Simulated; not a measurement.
## Response to strain in CsPbBr3

Start from CsPbBr₃ in the cubic perovskite structure (space group Pm-3m, No. 221; a = 6.0028 Å). Axes: x, y, z lie along the cube axes.

Strains are applied to the cell and any free atomic positions relax; under biaxial strain the out-of-plane vector relaxes too.

Calculations: plane-wave PAW DFT at the PBE level (unnamed code 420 eV), without spin-orbit coupling.

Notes on the quantities. energy relative to the base: free energy F; in-plane stress: mean in-plane stress (compression positive).

| variant | band gap | energy relative to the base | in-plane stress |
|---|---|---|---|
| base | 1.78 eV | 0 meV/atom | – |
| biaxial strain −2.50 %, plane normal [111], relaxed out of plane | 1.67 eV | +3.4 meV/atom | +0.5 GPa |
| biaxial strain −2.00 %, plane normal [111], relaxed out of plane | 1.69 eV | +2.2 meV/atom | +0.4 GPa |
| biaxial strain −1.50 %, plane normal [111], relaxed out of plane | 1.71 eV | ? | +0.3 GPa |
| biaxial strain −1.00 %, plane normal [111], relaxed out of plane | 1.74 eV | ? | ? |
| biaxial strain −0.50 %, plane normal [111], relaxed out of plane | 1.76 eV | +0.1 meV/atom | +0.1 GPa |

Q: Fill in the withheld entries from the trend.

A: 
- biaxial strain −1.50 %, plane normal [111], relaxed out of plane, energy relative to the base: +1.2 meV/atom
- biaxial strain −1.00 %, plane normal [111], relaxed out of plane, energy relative to the base: +0.5 meV/atom
- biaxial strain −1.00 %, plane normal [111], relaxed out of plane, in-plane stress: +0.2 GPa

Spin-orbit coupling, missing from the scalar runs, can matter with Pb. No phonon test of stability was made. Many cubic perovskites are stable only at high temperature; tilts and polar distortions were not tested. This is not the structure that CsPbBr3 has at room temperature and ambient pressure.
